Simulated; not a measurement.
Seebeck coefficient (μV/K, mean over directions) of n-type CaF2 (Fm-3m) against carrier density, PBEsol, rigid bands. Computed gap 7.25 eV; densities at which minority carriers matter at this gap, or further valleys turn the trend, are left out. Conductivity mass 0.56 mₑ (harmonic mean over directions), N_c = 1.0e19 cm⁻³ at 300 K.

| electron density | 300 K | 500 K |
|---|---|---|
| 1e16 cm⁻³ | -813 | -880 |
| 1e17 cm⁻³ | ? | -681 |
| 1e18 cm⁻³ | -417 | -483 |
| 3e18 cm⁻³ | -324 | -389 |
| 1e19 cm⁻³ | -225 | -288 |
| 3e19 cm⁻³ | ? | -200 |
| 1e20 cm⁻³ | ? | -116 |
| 3e20 cm⁻³ | -38 | -62 |
| 1e21 cm⁻³ | -17 | -29 |

**Question.** Fill in the missing entries.

**Answer.** 
- 1e17 cm⁻³, 300 K: -615
- 3e19 cm⁻³, 300 K: -143
- 1e20 cm⁻³, 300 K: -75

Rigid bands with a gap fixed in temperature, one relaxation time for all states, no polarons or phonon drag, and whether or not such doping can be reached. Spin-orbit coupling is left out.
